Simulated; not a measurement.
Starting structure for the (111) surface of fcc Ir, one row in 4 of the top plane missing (bottom of the slab: a bare face, its two planes held).

```yaml
crystal:
  lattice:
    - [2.73720, 0.00000, 0.00000]
    - [-5.47440, 9.48193, 0.00000]
    - [0.00000, 0.00000, 27.50000]
  atoms:
    - { symbol: Ir, position: [0.33333, 0.91667, 0.29683] }
    - { symbol: Ir, position: [0.33333, 0.16667, 0.29683] }
    - { symbol: Ir, position: [0.33333, 0.41667, 0.29683] }
    - { symbol: Ir, position: [0.33333, 0.66667, 0.29683] }
    - { symbol: Ir, position: [0.66667, 0.83333, 0.37810] }
    - { symbol: Ir, position: [0.66667, 0.08333, 0.37810] }
    - { symbol: Ir, position: [0.66667, 0.33333, 0.37810] }
    - { symbol: Ir, position: [0.66667, 0.58333, 0.37810] }
    - { symbol: Ir, position: [0.00000, 0.75000, 0.45937] }
    - { symbol: Ir, position: [0.00000, 0.00000, 0.45937] }
    - { symbol: Ir, position: [0.00000, 0.25000, 0.45937] }
    - { symbol: Ir, position: [0.00000, 0.50000, 0.45937] }
    - { symbol: Ir, position: [0.33333, 0.66667, 0.54063] }
    - { symbol: Ir, position: [0.33333, 0.91667, 0.54063] }
    - { symbol: Ir, position: [0.33333, 0.16667, 0.54063] }
    - { symbol: Ir, position: [0.33333, 0.41667, 0.54063] }
    - { symbol: Ir, position: [0.66667, 0.58333, 0.62190] }
    - { symbol: Ir, position: [0.66667, 0.83333, 0.62190] }
    - { symbol: Ir, position: [0.66667, 0.08333, 0.62190] }
    - { symbol: Ir, position: [0.66667, 0.33333, 0.62190] }
    - { symbol: Ir, position: [0.00000, 0.75000, 0.70317] }
    - { symbol: Ir, position: [0.00000, 0.00000, 0.70317] }
    - { symbol: Ir, position: [0.00000, 0.25000, 0.70317] }
```

Method: PBE (plane waves to 420 eV, PAW).

Set-up: 23 atoms, 11.2 Å thick at the start with caps and adatoms (thin: gaps and levels are the slab's own); mesh 16x4x1; 0.1 eV smearing; dipole correction on; 8 atoms held, the rest relaxed; start symmetry kept, larger cells not searched; no spin, no spin-orbit, no U. Held atoms (counted from 1): 1, 2, 3, 4, 5, 6, 7, 8.

Problem. Which atoms move most when this structure relaxes, how far, and what energy is gained?

Solution. the energy falls by 0.34 eV. In PBE it is, or lies within 0.01 eV a 1x1 cell of, the lowest of the 2 structures of its composition computed so far; subsurface sites and larger cells were not tried. Moves over a fifth of the largest (Å, atoms counted from 1):

```csv
atom,Δx,Δy,Δz
Ir21,0.00,0.11,-0.12
Ir23,0.00,-0.13,-0.12
Ir22,0.00,-0.01,-0.10
Ir20,0.00,0.06,0.04
Ir18,0.00,-0.03,-0.06
Ir19,0.00,0.02,-0.07
```

Path of the relaxation:

```json
[
 {"step": "1", "E − E_final (eV)": "0.342", "largest force component (eV/Å)": "1.227"},
 {"step": "2", "E − E_final (eV)": "0.073", "largest force component (eV/Å)": "0.757"},
 {"step": "3", "E − E_final (eV)": "0.004", "largest force component (eV/Å)": "0.131"},
 {"step": "4", "E − E_final (eV)": "0.000", "largest force component (eV/Å)": "0.046"},
 {"step": "5", "E − E_final (eV)": "0.000", "largest force component (eV/Å)": "0.010"}
]
```
